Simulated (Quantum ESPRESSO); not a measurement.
## Several settings converged on V (Im-3m, 1 atom in the cell)

```
CELL_PARAMETERS angstrom
     -1.50743     1.50743     1.50743
      1.50743    -1.50743     1.50743
      1.50743     1.50743    -1.50743
ATOMIC_POSITIONS crystal
  V  0.00000 0.00000 0.00000
```

Base method: PBE, PSlibrary ultrasoft (PBE, semicore) pseudopotentials (plane waves; Quantum ESPRESSO).

Base settings: ecutwfc = 55 Ry; ecutrho = 660 Ry; occupations = smearing; smearing = gauss; degauss = 0.0073499 Ry; potentials = {V: V.pbe-spn-rrkjus_psl.1.0.0.UPF}; K_POINTS = automatic 5 5 5 0 0 0; conv_thr = 1e-11 Ry.

The count of work is k-points × plane waves × bands × iterations; it is no time. 

**The cutoff for other potential files**

Level: DFT, PBE, plane waves, SSSP 1.1.2 efficiency (PBE) pseudopotentials.

In this ladder: pseudopotentials = {V: v_pbe_v1.4.uspp.F.UPF}. Moved along: ecutrho.

The second cell is the first with its lattice scaled by 0.98.

The mesh stays at the base's, so the ladder's end is converged at best in this setting alone.

Only quantities that move along the ladder and can be compared are tabulated.

```tsv
ecutwfc	free energy less the last step's (meV/atom)	energy of the compressed cell less the first (meV/atom)	pressure (GPa)	count of work / last
22 Ry	2922.59	-72.82	-185.23	0.100
28 Ry	292.41	19.39	-29.54	0.12
35 Ry	9.27	23.50	-2.29	0.19
42 Ry	4.43	23.64	-1.31	0.24
50 Ry	3.37	23.57	-1.32	0.32
60 Ry	2.74	23.57	-1.34	0.41
75 Ry	1.93	23.53	-1.30	0.65
100 Ry	0.00	23.44	-1.38	1.0
```

Coarsest ecutwfc that holds the energy of the compressed cell less the first within 1 meV/atom of the last step, with all finer ones: 35 Ry, at 0.19 of the last step's count of work; the step before is off by 4.0 meV/atom.

State of the free energy at the end of the ladder: still drifting one way, by 2.7 meV/atom over the last two steps, so the last step is no safe reference.

Coarsest ecutwfc that holds the pressure within 1 GPa of the last step, with all finer ones: 35 Ry, at 0.19 of the last step's count of work; the step before is off by 28 GPa.

At the lowest cutoff the pressure lies 184 GPa under the last step's, the usual sign of Pulay stress in an incomplete plane-wave basis.

**The relaxed cell against the cutoff**

In this ladder: calculation = vc-relax; tprnfor = default; tstress = default. Moved along: ecutrho.

The mesh stays at the base's, so the ladder's end is converged at best in this setting alone.

Only quantities that move along the ladder and can be compared are tabulated.

| ecutwfc | relaxed volume (Å³/atom) | relaxation steps |
|---|---|---|
| 28 Ry | 9.592 | 3 |
| 33 Ry | 11.232 | 3 |
| 38 Ry | 12.448 | 3 |
| 47 Ry | 13.594 | 2 |
| 55 Ry | 13.618 | 2 |
| 66 Ry | 13.574 | 1 |
| 82 Ry | 13.683 | 1 |
| 110 Ry | 13.679 | 1 |

From 47 Ry on the relaxed volume scatters by about 0.11 Å³/atom without a steady trend, in runs that stopped after one or two relaxation steps. Differences of that size can't be put down to the cutoff alone, so these rows set no tight cutoff for the volume. The large shrinkage at 38 Ry and below is the clear effect of the small basis.

At the lowest cutoff the cell relaxes to a volume 30 % smaller than at the highest.

On the base run: the starting cell has typed, rounded lattice constants, without a prior relaxation at this level. Its lattice was rescaled by up to half a per cent. Spin polarisation is off. Without a gap this mesh is coarse (it stands for a supercell whose shortest vector is 13 Å).
